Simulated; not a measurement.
Substrate model: Si(100) 2x1 dimer surface, one row of 4 dimers, 5 layers, bottom layer H-capped and fixed, every top atom capped by H; cell 7.7 x 15.3 Å; two neighbouring H replaced by OH; about 5 Å thick over the host's atoms, 24 atoms held; the lower dihydride is canted and the layers over it are shifted sideways by a few tenths of an Å, alike in all states. Level of theory: PBE-D3(BJ) (plane waves to 420 eV, PAW). k mesh 2 x 1 x 1. The slab states were run without spin polarisation. Results hold for this slab, coverage and mesh. Barriers come from a climbing-image nudged elastic band between relaxed ends, or a saddle search from its top (force threshold 0.05 eV/Å), without zero-point or thermal terms. The ends were relaxed from one prepared geometry each.

Consider this step: BCl3 exchanges a ligand with a surface O-H group and HCl forms.

Top of the path, atoms near the reaction:

```
atom    x (Å)  y (Å)   z (Å)
------  -----  -----  ------
Si(34)  4.066  8.307   7.484
O(62)   4.381  8.301   9.173
H(63)   3.609  8.291  10.260
O(64)   1.529  8.342   9.248
B(a0)   5.500  8.222  10.068
Cl(a1)  4.083  8.222  11.687
Cl(a2)  6.430  6.689  10.075
Cl(a3)  6.499  9.737  10.192
```

A partial Hessian moves only the atoms 34, 62, 63, a0, a1, a2, a3; the rest stay at rest.

Question: What modes does it give at the top, and is this a first-order saddle within these atoms?

Answer: 1011i, 17, 44, 64, 74, 88, 138, 159, 199, 271, 327, 344, 380, 388, 469, 549, 704, 807, 832, 1066, 1474 cm^-1. One clearly imaginary mode, so it is.

Question: At the start the same atoms give 24, 43, 63, 91, 98, 130, 199, 227, 297, 317, 351, 366, 398, 455, 651, 666, 672, 776, 792, 1225, 3073 cm^-1. What is the zero-point correction to the barrier?

Answer: Zero-point correction -0.16 eV, half the sum of the real modes at the top less that at the start, which turns the barrier of 0.97 eV into 0.82 eV.
